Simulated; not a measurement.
# Ru on the 1x1 (100) surface of monoclinic ZrO2 (cut with top plane 2 O), one in a 1x1 cell, started at the site 'over Zr at depth 1.1 Å'

Host crystal: monoclinic ZrO2, with a band gap (PBE, scalar-relativistic without spin-orbit coupling).

All values below come from PBE (plane waves to 420 eV, PAW).

Set-up: 25 atoms, 9.4 Å thick at the start under the adsorbate (thin: gaps and levels are the slab's own); mesh 4x4x1; 0.01 eV smearing; dipole correction on; 12 atoms held, the rest relaxed; no symmetry held; spin-polarised, ending with about 2.0 μB a cell; orders that need a larger cell were not tried, no spin-orbit, no U, no dispersion correction. At the end it is bonded to 2 O + Zr. In PBE this state lies 0.59 eV over the lowest of the starts that converged ('hollow O-O-O over O at depth 6.9 Å').

```
Item                                                                                                                    Result
--------------------------------------------------------------------------------------  --------------------------------------
adsorption energy against an atom of hcp Ru                                                                            4.74 eV
gap of the slab on its k-mesh                                                                                          0.57 eV
highest filled level below the top vacuum level                                                                        3.51 eV
change of the step from the bottom to the top vacuum level, against the clean slab                                    -1.46 eV
energy released by relaxation                                                                                          1.38 eV
height of the binding atom over the mean of the host atoms within 0.3 Å of the top one                              2.412 bohr
magnetic moment of the cell                                                                                            2.00 μB
nearest host atoms of the binding atom                                                  O at 2.07 Å, O at 2.10 Å, Zr at 2.44 Å
largest move of a host atom                                                                                             0.24 Å
cost                                                                                            around 60 core-minutes (rough)
```

A negative adsorption energy means that the adsorbate is more stable on the surface than in its reference.
